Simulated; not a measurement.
The reference is SnO₂ (space group P4_2/nmc, No. 137; a hypothetical phase, not in the database extracts checked; tetragonal-zirconia type, a distorted fluorite).

```yaml
crystal:
  lattice:
    - [3.55777, 0.00000, 0.00000]
    - [0.00000, 3.55777, 0.00000]
    - [0.00000, 0.00000, 5.40266]
  atoms:
    - { symbol: Sn, position: [0.00000, 0.00000, 0.00000] }
    - { symbol: Sn, position: [0.50000, 0.50000, 0.50000] }
    - { symbol: O, position: [0.00000, 0.50000, 0.18202] }
    - { symbol: O, position: [0.00000, 0.50000, 0.68202] }
    - { symbol: O, position: [0.50000, 0.00000, 0.31798] }
    - { symbol: O, position: [0.50000, 0.00000, 0.81798] }
```

Levels (PAW): PBEsol (420 eV, no spin-orbit coupling); HSE06 (420 eV, no spin-orbit coupling).

Its gap is 0.93 eV with PBEsol and 2.47 eV with HSE06.

It is then changed as follows: hydrostatic tension (pressure −2 GPa).

With PBEsol the gap becomes 0.87 eV.

If the HSE06 correction stayed the same, what would the HSE06 gap be, and what does the HSE06 run give?

A rigid correction of +1.54 eV gives 2.41 eV. The HSE06 run gives 2.39 eV, so the two effects roughly add.

Single points use the geometry relaxed with PBEsol. HSE06 gaps are upper bounds (no full band path). Load acts through the strain it causes; cell and atoms are relaxed under it. Whether these cells are dynamically stable was not tested. No dispersion term is included in the PBEsol runs.
